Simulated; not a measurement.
Zinc-blende GaN (not the stable wurtzite phase) under load, which lowers its symmetry to space group I-4m2, r2SCAN with spin-orbit coupling, rigid bands. Condition of this run: biaxial stress in (001) of -12 GPa (compression positive) (the target of the relaxation). Band gap 1.55 eV, N_c = 1.58e18 cm⁻³ and N_v = 1.09e19 cm⁻³ at 300 K, conductivity masses along z (a = (0.00, 2.38, 2.10) Å; b = (2.38, 0.00, 2.10) Å; c = (2.38, 2.38, 0.00) Å) of 0.144 mₑ (electrons) and 0.242 mₑ (holes). Take k_BT = 0.02585 eV.

Q: Find the intrinsic carrier density and the intrinsic Fermi level.

A: n_i = √(N_c N_v) exp(−E_g/2k_BT) = 4.15e18 × exp(−29.98) = 4.0e5 cm⁻³. The level lies (k_BT/2) ln(N_v/N_c) = 25 meV from mid-gap (positive towards the conduction band). Each 0.1 eV added to the gap lowers n_i by a factor of 6.9.

Q: A film of it is 8 nm thick, with its normal along the direction named. Estimate the confinement energies in an infinite well.

A: ħ²π²/(2m t²) = 0.376 eV·nm²/(m/mₑ × t²) gives 40.8 meV for electrons and 24.3 meV for holes, so the gap would widen to about 1.62 eV. Finite barriers and nonparabolic bands lower this, and with several valleys or bands the heaviest mass along the normal sets the lowest level, not this average.

Q: What thermal injection velocity √(2k_BT/πm) limits a ballistic channel along the direction named?

A: 1.42e7 cm/s for electrons and 1.09e7 cm/s for holes, a ratio of √(m_h/m_e) = 1.30, for dilute carriers.

Rigid bands with the computed gap; masses take one relaxation time for all states. Geometry: cell and atoms relaxed with PBEsol.
